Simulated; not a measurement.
## Polytypes of InAs

Each stacking of close-packed layers was relaxed in full (another structure type may lie lower); h and c name layers with hexagonal and cubic neighbours, and n counts the layers along c. The k-point meshes leave errors of the order of half a meV per atom in these differences.

Methods: PBE (plane waves to 420 eV, PAW); HSE06 (plane waves to 420 eV, PAW). Geometries and values that name no level are of the first. Scalar-relativistic, without spin–orbit coupling; PBE gaps are too small against experiment. HSE06 ran on meshes of its own (6×6×6, 6×6×1); its edges and gaps are taken over the mesh and over extra points off it, mostly where PBE has its edges.

| polytype (h, c layers) | hexagonality (%) | space group | a (Å) | c/(n a) | E − E(3C), PBE (meV/atom) | PBE gap (eV) | HSE06 gap (eV) |
|---|---|---|---|---|---|---|---|
| 3C (c) | 0 | F-43m | 4.374 | 0.8165 | 0.0 | 0.00 | 0.13 |
| 6H (hcchcc) | 33 | P6_3mc | 4.371 | 0.8183 | +2.9 | – | 0.14 |
| 18R (hcccch) | 33 | R3m | 4.371 | 0.8182 | +2.9 | – | – |
| 15R (hcchc) | 40 | R3m | 4.370 | 0.8186 | +3.5 | – | – |
| 7H (hccchhh) | 57 | P3m1 | 4.369 | 0.8194 | +5.0 | – | – |
| 9R (hch) | 67 | R3m | 4.369 | 0.8196 | +5.8 | 0.00 | – |
| 8H (hchhhchh) | 75 | P6_3mc | 4.367 | 0.8203 | +6.5 | – | – |
